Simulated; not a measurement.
**ZnSiP2, response to strain**

Consider ZnSiP2 in the chalcopyrite structure (space group I-42d, No. 122; a = 5.3531 Å, c = 10.4452 Å). Axes: x, y, z lie along a, b, c of the conventional cell.

Strains are applied to the cell and any free atomic positions relax; under biaxial strain the out-of-plane vector relaxes too.

The values are results of DFT with PBEsol, PAW potentials and a 420 eV plane-wave cutoff, scalar-relativistic without spin-orbit coupling, not measurements.

Notes on the quantities. energy relative to the base: free energy F.

```json
[
 {"case": "base", "out-of-plane strain": "–", "energy relative to the base": "0 meV/atom", "band gap": "1.16 eV"},
 {"case": "biaxial strain −3.00 %, plane normal [001], relaxed out of plane", "out-of-plane strain": "+2.83 %", "energy relative to the base": "+16 meV/atom", "band gap": "1.08 eV"},
 {"case": "biaxial strain −2.25 %, plane normal [001], relaxed out of plane", "out-of-plane strain": "+2.13 %", "energy relative to the base": "+8.9 meV/atom", "band gap": "1.15 eV"},
 {"case": "biaxial strain −1.50 %, plane normal [001], relaxed out of plane", "out-of-plane strain": "+1.43 %", "energy relative to the base": "+3.9 meV/atom", "band gap": "1.22 eV"},
 {"case": "biaxial strain −0.75 %, plane normal [001], relaxed out of plane", "out-of-plane strain": "+0.72 %", "energy relative to the base": "+1.0 meV/atom", "band gap": "1.24 eV"}
]
```

Whether these cells are dynamically stable was not tested.
